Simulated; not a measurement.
# Zr: Li interstitial (started 2.03 Å from the nearest host atom), symmetric start

Start from an 8-atom supercell of Zr in the hcp (Mg type) structure (space group P6_3/mmc, No. 194; a = 3.184 Å, c = 5.117 Å) at its relaxed geometry.

The change: a neutral Li interstitial (started 2.03 Å from the nearest host atom), symmetric start, atoms relaxed at fixed cell.

The values are results of PBEsol/PAW, no spin-orbit coupling, not measurements. k-mesh 9×9×9 (Γ-centred); smearing 0.05 eV (Fermi–Dirac).

```json
{
 "pressure": "9.2 GPa (base 0.0 GPa)",
 "largest_displacement_of_a_host_atom_from_its_site_in_the_perfect_cell": "0.38 Å",
 "final_site_of_the_added_atom": "6 Zr at 2.56 Å (octahedral)"
}
```

In so small a cell the defect repeats every few ångströms: this is an ordered compound, not a dilute defect. The defect started on the symmetric site and kept its symmetry, so it may sit on a saddle. All final runs are without spin polarisation. The defect cell is not spin-polarised.
